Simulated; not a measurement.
Start of a relaxation of a free linear chain of Re atoms:

```
CELL_PARAMETERS angstrom
     11.00000     0.00000     0.00000
      0.00000    11.00000     0.00000
      0.00000     0.00000     4.40000
ATOMIC_POSITIONS crystal
  Re 0.50000 0.50000 0.00000
  Re 0.50000 0.50000 0.50000
```
Starting moments (μB, in the order of the record's atoms Re Re): 2.0 2.0.

Calculation: PBE (plane waves to 420 eV, PAW). Mesh 1×1×70. Collinear spin, started with parallel moments. Periodic along z alone, with about 11 Å of vacuum beside it. A hypothetical model. Values not marked SOC lack spin–orbit coupling. Fermi–Dirac width 0.02 eV. Atoms and the period are free, but the symmetry of the start keeps the chain straight and evenly spaced, so zigzag or paired chains aren't tested.

What does it relax into, and how much energy is released?

The free energy falls by 0.053 eV a period. The starting moments vanish, so this is a non-magnetic state; other magnetic states weren't compared.

```
CELL_PARAMETERS angstrom
     11.00000     0.00000     0.00000
      0.00000    11.00000     0.00000
      0.00000     0.00000     4.48596
ATOMIC_POSITIONS crystal
  Re 0.50000 0.50000 0.00000
  Re 0.50000 0.50000 0.50000
```
